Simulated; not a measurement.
```xyz
36
Lattice="6.6989 -0.0003 0.0814 -0.0002 3.8678 0.0315 1.7585 -0.2401 29.5504" Properties=species:S:1:pos:R:3 pbc="T T T"
Si     3.2627     2.4540     1.9495
Si     6.6296     0.5215     1.7602
Si     5.4677     2.4610     1.0749
Si     2.2224     0.5275     1.0224
Si     0.9787     2.4285     4.9513
Si     4.3737     0.4942     5.0169
Si     3.2384     2.4340     4.2858
Si     6.6004     0.5012     4.1632
Si     5.4408     2.4027     8.2075
Si     2.0642     0.4692     8.1014
Si     0.9563     2.4095     7.3152
Si     4.3347     0.4752     7.3898
Si     3.1616     2.3787    11.2419
Si     6.4970     0.4433    11.4045
Si     5.4189     2.3838    10.5699
Si     2.0267     0.4508    10.4758
Si     0.9287     2.3506    14.4328
Si     4.1780     0.4164    14.4785
Si     3.1371     2.3577    13.5802
Si     6.4646     0.4222    13.8063
Ge     8.4805     2.3338    16.7604
Ge     3.0048     2.3038    19.8738
Ge     5.2396     2.2814    22.8957
Ge     7.3763     2.2548    26.2776
Si     3.2682     0.3996    16.6994
Si     7.5150     2.3126    18.9556
Si     4.1169     0.3776    18.9437
Si     6.3810     0.3728    19.6524
Si     2.9477     2.2863    22.2547
Si     6.3883     0.3543    22.0587
Si     1.8401     0.3462    23.0068
Si     5.1863     2.2639    25.2784
Si     1.8476     0.3274    25.4113
Si     4.1108     0.3228    26.1133
Si     6.3483     2.2347    28.4471
Si     4.9366     0.3016    28.3710
```

The first 20 atoms are the substrate (Si), the rest the film (Si6Ge2).

Methods: PBE (plane waves to 420 eV, PAW); HSE06 (plane waves to 420 eV, PAW). Geometries and values that name no level are of the first. Spin–orbit coupling is left out; PBE gaps are too small against experiment. Its k-point mesh 4×6×1, Fermi–Dirac width 0.05 eV. HSE06 ran on meshes of its own (6×6×6, 4×3×5); its edges and gaps are taken over the mesh and over extra points off it, mostly where PBE has its edges.

### Question
Describe the bonding at the interfaces and give the band alignment.

### Answer
A periodic stack without vacuum, Si0.75Ge0.25, ordered (1 1 1) on silicon (1 1 1) (film strained to the substrate, faces as cut): substrate slab Si20, film Ge4Si12, surface cells [[-1, 2], [-1, 0]] and [[1, 1], [-1, 0]], film strained by -1.1 and -1.1 %, faces Si/Si and GeSi/Si as cut (like faces can put a slab off its formula).
The film's outermost plane at each interface forms zigzag chains, so the diamond stacking isn't continued across it as in ideal epitaxy. The interface area is 25.9 Å². The period is 29.53 Å. The gaps between the outermost planes at the two interfaces is 2.21 and 2.17 Å, the Si–Si contacts across the interfaces within 1.22 times the sum of covalent radii comes out as 3, mean 2.38 Å and the Ge–Si contacts across the interfaces within 1.22 times the sum of covalent radii comes out as 1, mean 2.40 Å. The PBE gap of the stack on the mesh, by band count is 0.76 eV (above the bulk PBE gaps of silicon, 0.61 eV, and of the strained film, about 0.28 eV: the coarse mesh can miss the band edges, and thin layers confine the carriers) and the two interfaces comes out as unlike, so that offsets are their mean. The valence offset, film less substrate (PBE) is +0.20 eV, the conduction offset (PBE) is -0.12 eV and the valence offset, film less substrate (HSE06 edges on the PBE line-up) is +0.21 eV. The conduction offset (HSE06 edges on the PBE line-up) is -0.13 eV and the spin-polarised check at this geometry comes out as falls back to no moment.
